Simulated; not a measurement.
A self-consistent single point of CsPbI3 (Pm-3m, 5 atoms in the cell) with the unnamed code.

Method: PBE, PAW files at level accurate (plane waves; the unnamed code).

```
CELL_PARAMETERS angstrom
      6.13520     0.00000     0.00000
      0.00000     6.13520     0.00000
      0.00000     0.00000     6.13520
ATOMIC_POSITIONS crystal
  Cs 0.50000 0.50000 0.50000
  Pb 0.00000 0.00000 0.00000
  I  0.00000 0.00000 0.50000
  I  0.50000 0.00000 0.00000
  I  0.00000 0.50000 0.00000
```

Reference input (self-consistent single point, DFT, PBE, plane waves, default PAW files): kpoints.mp_grid.grid = 6 6 6; hamiltonian.xc = pbe; hamiltonian.pseudopotentials = {kind: paw} (the program's default PAW files); scf.occupations.method = fixed. This run's input differs from it in these lines:

Unnamed-code input:
```diff
@@ -19,2 +19,3 @@
     kind: paw
+    level: accurate
 scf:
```

Log, with long lists cut:

```
SCF iter   1: F=—  HF=-43541.930376 eV  |F-HF|=—  |Δ(HF+E_count)|=         —  Δρ=2.02e-2  dr2=2.65e0  ethr=3.10e-3  ⟨swp⟩=11.1  Hψ=4517  notcnv=0  defer=135
all-band conjugate gradients solve this SCF's bands
preconditioner: auto → Resta (q_TF=auto, 2.296 Å⁻¹)
SCF iter   2: F=—  HF=-43540.975021 eV  |F-HF|=—  |Δ(HF+E_count)|=   9.55e-1  Δρ=1.04e-2  dr2=8.81e-1  ethr=3.10e-3  ⟨swp⟩=5.4  Hψ=1782  notcnv=0  defer=124
   [... lines left out ...]
SCF iter   6: F=—  HF=-43540.591144 eV  |F-HF|=—  |Δ(HF+E_count)|=   5.04e-5  Δρ=9.39e-5  dr2=3.43e-5  ethr=2.99e-7  ⟨swp⟩=3.6  Hψ=2225  notcnv=0  defer=137
SCF iter   7: F=—  HF=-43540.591410 eV  |F-HF|=—  |Δ(HF+E_count)|=   2.66e-4  Δρ=2.93e-5  dr2=2.01e-6  ethr=4.19e-8  ⟨swp⟩=3.1  Hψ=2016  notcnv=0  defer=137
SCF iter   8: F=—  HF=-43540.591412 eV  |F-HF|=—  |Δ(HF+E_count)|=   2.24e-6  Δρ=9.84e-6  dr2=2.84e-7  ethr=2.45e-9  ⟨swp⟩=3.5  Hψ=2149  notcnv=0  defer=136
SCF iter   9: F=-43540.591413 eV  HF=-43540.591413 eV  |F-HF|=1.20e-8  |Δ(HF+E_count)|=   3.25e-7  Δρ=4.01e-6  dr2=3.04e-8  ethr=1.22e-10  ⟨swp⟩=31.9  Hψ=10548  notcnv=0
SCF 1 converged in 9 iterations: F = -43540.591413 eV  dr2 = 3.04e-8
Free energy (F): -43540.591413 eV
Internal energy: -43540.591413 eV  (E = F + TS)
E sigma→0 (E₀):  -43540.591413 eV
Fermi energy:    5.669399 eV
--- Forces (eV/Å), atoms counted from 1 ---
  atom   1  Cs     0.00000000     0.00000000     0.00000000
   [... zero for the other atoms too ...]
--- Stress (GPa, compression-positive) ---
        2.499568       0.000000       0.000000
        0.000000       2.499568       0.000000
        0.000000       0.000000       2.499568
  P = ⅓ Tr σ = 2.4996 GPa (24.996 kbar)
  The stress holds the Pulay correction. Without it, at fixed plane waves, as pw.x and ABINIT print it: P = 2.4993 GPa
```

The run converged in 9 iterations. Against the reference run the pressure moves little (2.49 to 2.50 GPa) and the gap on the mesh moves little (1.073 to 1.070 eV). The full log also holds: “WARN basis.ecutwfc = 700 eV, the default”.

The starting cell comes from a database of computed structures (which also holds hypothetical and non-ambient phases and stackings), without a prior relaxation at this level. Its lattice was rescaled by a random factor within 2.5 % of one. Spin-orbit coupling is off. The unnamed code's pressure includes its estimate of the finite-basis (Pulay) stress.

Cost on one core of a shared machine: roughly 26 s.
